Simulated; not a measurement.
Subject: the formation energy of the neutral V_S in SnS (Pnma). Reaction: 16 SnS (Pnma) → cell A + S (Fddd).

Cell A: a supercell of 32 sites of SnS (Pnma) with one empty S site amid 3 Sn; spin state with PBE: run without spin, k-point mesh 2×3×3.
```
CELL_PARAMETERS angstrom
     11.14745     0.00000     0.00000
      0.00000     7.99548     0.00000
      0.00000     0.00000     8.53156
ATOMIC_POSITIONS crystal
  Sn 0.61772 0.12465 0.19290
  Sn 0.37756 0.37500 0.30356
  Sn 0.86407 0.37500 0.45989
  Sn 0.11982 0.12382 0.05589
  S  0.35398 0.12509 0.01397
  S  0.14458 0.37500 0.26340
  S  0.85111 0.13147 0.24170
  Sn 0.63109 0.14615 0.66482
  Sn 0.37660 0.37500 0.80690
  Sn 0.88145 0.37500 0.95308
  Sn 0.11506 0.12843 0.55611
  S  0.35130 0.12685 0.51127
  S  0.64697 0.37500 0.98720
  S  0.14380 0.37500 0.76480
  S  0.85656 0.12048 0.74447
  Sn 0.61772 0.62535 0.19290
  Sn 0.37974 0.87500 0.30890
  Sn 0.88473 0.87500 0.43912
  Sn 0.11982 0.62618 0.05589
  S  0.35398 0.62491 0.01397
  S  0.65081 0.87500 0.48203
  S  0.14617 0.87500 0.26270
  S  0.85111 0.61853 0.24170
  Sn 0.63109 0.60385 0.66482
  Sn 0.38407 0.87500 0.80510
  Sn 0.88048 0.87500 0.95190
  Sn 0.11506 0.62157 0.55611
  S  0.35130 0.62315 0.51127
  S  0.64471 0.87500 0.99094
  S  0.14846 0.87500 0.76350
  S  0.85656 0.62952 0.74447
```

Reference: S (Fddd), 32 atoms in the cell, k-point mesh 4×4×4 on the run's own vectors. Conventional cell: a = 10.325 Å, b = 12.697 Å, c = 24.379 Å, α = 90.00°, β = 90.00°, γ = 90.00°.

Reference: SnS (Pnma), 32 atoms in the cell, the relaxed perfect crystal repeated, atoms not moved again, k-point mesh 2×3×3 on the run's own vectors.

All numbers come from an electronic-structure code, plane waves with PAW, its PAW set soft_1, cutoff 420 eV, 500 eV for r2SCAN. The structures are at rest with PBE+D3(BJ), within the held lattices; other levels are single points on them. HSE06 runs on coarser k-point meshes, mended by the PBE difference between the two meshes. Neutral cells; Fermi-Dirac smearing of at most 0.05 eV in the solids, energies taken to zero width. The lattices are those relaxed with PBE+D3(BJ), so at other levels the solids can be strained, which adds to the spread. Larger cells are relaxed from a start prepared with the learned potential CHGNet, on a coarser mesh till forces fall under 0.03 eV/Å, which some starts already meet. A dispersion term (D3(BJ), or D4 for r2SCAN) was computed beside these levels and is taken off wherever the name lacks it. Space groups of crystals are read within 0.01 Å. Static lattices, no vibrational contributions. Cells are local rest points, mostly with their start's symmetry. Spin-orbit coupling is left out. Values are for these cell sizes. Mesh and cell size may move defect energies by 0.1 eV or more. The value holds for the reservoirs listed; other chemical potentials shift it. Cell A has symmetry Pm within 0.02 Å and got no random move, so less symmetric positions, which may lie lower, weren't tried.

### Question
Estimate the value that r2SCAN returns for this input.

### Answer
2.27 eV, for 16 SnS (Pnma) → cell A + S (Fddd).

### Question
How does the value move with the functional?

### Answer
```json
[
 {"Method": "PBE", "value (eV)": "1.94", "less r2SCAN": "-0.33"},
 {"Method": "HSE06", "value (eV)": "2.19", "less r2SCAN": "-0.08"}
]
```

The levels shown span 0.33 eV, from PBE (1.94) to r2SCAN (2.27).
